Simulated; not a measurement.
Worked energetics: beta-cristobalite SiO2(111) with single silanols

beta-cristobalite SiO2(111) with single silanols, surface cell 10.3 x 10.3 Å, 1x1x1 k points. All values below come from PBE-D3(BJ) (plane waves to 420 eV, PAW). The slab states were run without spin polarisation. Energies are electronic; tops by NEB or saddle search, between relaxed ends that need not be the lowest states, on an unconverged cell and mesh. The saddle order is not shown.

Consider this step: the surface fragment of Si2Cl6 exchanges a second ligand with a neighbouring O-H group, starting from the surface left by an earlier step (Si2Cl6 exchanges a ligand with a surface O-H group and HCl forms), after HCl has left.

Total energies of the cell in eV (only differences have meaning):

```
state               energy (eV)
------------------  -----------
start                -35175.652
top of the barrier   -35173.364
end                  -35174.405
```

### Question
Work out the barrier, the reaction energy, the back barrier, the rate at 473 K and the temperature at which it reaches one per second, for an assumed prefactor of 1e13 per second.

### Answer
Barrier = -35173.364 - (-35175.652) = 2.29 eV. Reaction energy = -35174.405 - (-35175.652) = +1.25 eV. Back barrier = -35173.364 - (-35174.405) = 1.04 eV.
With an assumed prefactor of 1e13 per second, the rate at 473 K (kT = 0.0408 eV) is 1e13 x exp(-2.29 / 0.0408) = about 10^-11.4 per second, and it reaches one per second at T = 2.29 / (8.617e-5 x ln 1e13) = about 890 K. A hydrogen atom moves in this step, so zero-point energy and tunnelling, left out here, usually make it faster, above all at low temperature.

The cristobalite slab is an idealised model of a hydroxylated silica surface, not a relaxed bulk phase.
